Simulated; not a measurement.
**Response to strain in CdSe**

Take CdSe in the zinc blende structure (space group F-43m, No. 216; a = 6.1964 Å) as the base. Axes: x, y, z lie along the cube axes.

Strains are applied to the cell and any free atomic positions relax; under biaxial strain the out-of-plane vector relaxes too.

The values are results of PBE, scalar-relativistic without spin-orbit coupling, not measurements.

Candidates:
(a) biaxial strain +2.00 %, plane normal [001], relaxed out of plane
(b) biaxial strain +0.50 %, plane normal [001], relaxed out of plane
(c) biaxial strain +1.00 %, plane normal [001], relaxed out of plane
(d) biaxial strain +3.00 %, plane normal [001], relaxed out of plane
(e) biaxial strain −0.50 %, plane normal [001], relaxed out of plane

For the base:

| Item | Value |
|---|---|
| Band gap | 0.49 eV |

Q: Order them by band gap, highest first.

A: (e) biaxial strain −0.50 %, plane normal [001], relaxed out of plane (0.49 eV), (b) biaxial strain +0.50 %, plane normal [001], relaxed out of plane (0.46 eV), (c) biaxial strain +1.00 %, plane normal [001], relaxed out of plane (0.44 eV), (a) biaxial strain +2.00 %, plane normal [001], relaxed out of plane (0.38 eV), (d) biaxial strain +3.00 %, plane normal [001], relaxed out of plane (0.33 eV)

No phonon test of stability was made.
